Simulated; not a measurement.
Some atoms of an NVE trajectory of LiF (rock salt), cell Li32F32, begun in the crystal structure [in the run: it stayed crystalline; mean temperature 1025 K (target 1030 K); density 2.21 g/cm³, volume +19 % from the start crystal's; mean pressure 0.8 GPa against a target of 0]; time step 1.5 fs, velocity Verlet. Level of theory: PBE (plane waves, PAW). On the run's last frame a denser k-mesh moved the forces by 0.002 eV/Å rms, the static pressure by -0.03 GPa and the free energy by -1 meV/atom; this tests the k-points only, not the plane-wave cutoff.

```tsv
atom	mass (u)	x y z (Å)	v (Å/fs)	F (eV/Å)
Li3	6.940	2.75992 0.55119 1.95546	0.003792 0.000966 0.005859	-0.0376 -0.3378 -0.0822
F13	18.998	2.87995 0.62317 3.91349	-0.005796 0.002717 -0.013842	0.3259 0.3147 0.2775
F15	18.998	0.90379 0.90481 6.68437	-0.005384 -0.013886 0.004277	-0.2135 -0.0072 -3.1225
F30	18.998	2.81440 7.56349 6.46963	-0.003762 0.001943 0.001425	0.0400 -0.6588 -0.1476
F31	18.998	0.72009 5.25636 6.30640	-0.002661 -0.000203 0.008447	-0.4025 -0.2959 0.1551
F53	18.998	7.56117 4.64343 0.02791	0.010417 0.013074 0.015696	-1.6375 0.6660 -0.8705
```

Question: Give their positions one step later.

Answer: x' = x + vΔt + FΔt²/(2m), with 1 eV/(Å·u) = 0.0096485 Å/fs².
```json
[
 {"atom": "Li3", "x' y' z' (Å)": "2.76555 0.55211 1.96412"},
 {"atom": "F13", "x' y' z' (Å)": "2.87145 0.62742 3.89288"},
 {"atom": "F15", "x' y' z' (Å)": "0.89559 0.88398 6.68900"},
 {"atom": "F30", "x' y' z' (Å)": "2.80878 7.56603 6.47168"},
 {"atom": "F31", "x' y' z' (Å)": "0.71587 5.25589 6.31916"},
 {"atom": "F53", "x' y' z' (Å)": "7.57586 4.66342 0.05096"}
]
```
